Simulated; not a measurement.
Native point defects in zinc-blende AlP, P-rich limit (Δμ(Al) = -1.26 eV, Δμ(P) = 0.00 eV), Fermi level 1.50 eV above the valence-band maximum.

These are PBE, PAW (plane waves to 420 eV) values and carry that method's errors. Details: 64-site cell; 2×2×2 shifted k-points; host gap 1.63 eV; charged states image-corrected; energies good to tenths of an eV; the bracket names the void where the interstitial started, and in each listed charge state it relaxed off that site and bonded to P neighbours; flagged in the runs: for some of the defects a doubtful potential alignment, a strain field that reaches the edge of the cell.

```csv
defect,charge,E_f at the VBM (eV)
P vacancy (broken-bond start),+1,2.98
P vacancy (broken-bond start),0,4.30
P interstitial [void with 4Al nearest],+1,2.39
P interstitial [void with 4Al nearest],0,3.42
P interstitial [void with 4Al nearest],−1,4.28
P on the Al site,+2,-0.09
P on the Al site,+1,0.63
P on the Al site,0,1.69
```

Task: Which of these defects is cheapest at this Fermi level, each in the lowest of its listed charge states (E_f = E_f(VBM) + q E_F)?

Result: P on the Al site: q = 0, 1.69 + (0)(1.5) = 1.69 eV; P interstitial [void with 4Al nearest]: q = −1, 4.28 + (−1)(1.5) = 2.78 eV; P vacancy (broken-bond start): q = 0, 4.30 + (0)(1.5) = 4.30 eV. Not listed: Al interstitial, Al on the P site, Al vacancy, P interstitial started as a split pair with P, P on the Al site (broken-bond start), P vacancy. The cheapest of those listed is P on the Al site.
